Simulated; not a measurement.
# Element substitutions in MoS2

Base system: MoS$_{2}$ in the 3R-MoS2 type structure (space group R3m, No. 160; layered, stacked along the Cartesian z axis).

```xyz
3
Lattice="1.5579 0.8994 5.7859 -1.5579 0.8994 5.7859 0.0000 -1.7989 5.7859" Properties=species:S:1:pos:R:3 pbc="T T T"
Mo     0.0000     0.0000     0.0007
S      0.0000     0.0000    13.1304
S      0.0000     0.0000    10.0118
```

Each row replaces one element on all its sites; cell and atoms are relaxed.

Levels (PAW, earlier PAW set): PBEsol-D3(BJ) (420 eV, spin-orbit coupling left out); r2SCAN (500 eV, no spin-orbit coupling); PBEsol+SOC (420 eV, but 600 eV for S → Pt; with spin-orbit coupling).

Band gaps by level, all at the geometries relaxed with PBEsol-D3(BJ):

```csv
case,PBEsol-D3(BJ),r2SCAN,PBEsol+SOC
base,0.50 eV,0.65 eV,0.48 eV
S → Pt,zero,zero,zero
Mo → W,0.67 eV,?,?
```

Complete the table.


- Mo → W, r2SCAN: 0.82 eV
- Mo → W, PBEsol+SOC: 0.55 eV

Single points use the geometry relaxed with PBEsol-D3(BJ). Differences between runs with and without spin-orbit coupling are approximate. Spin-orbit coupling, missing from the scalar runs, can matter with W. Stability against distortions was not tested. As relaxed here, MoPt2 is a hypothetical phase, not in the database extracts checked. The runs without spin-orbit coupling are not spin-polarised. MoPt2 changed shape or symmetry markedly on relaxing and may have left the parent's structure type.
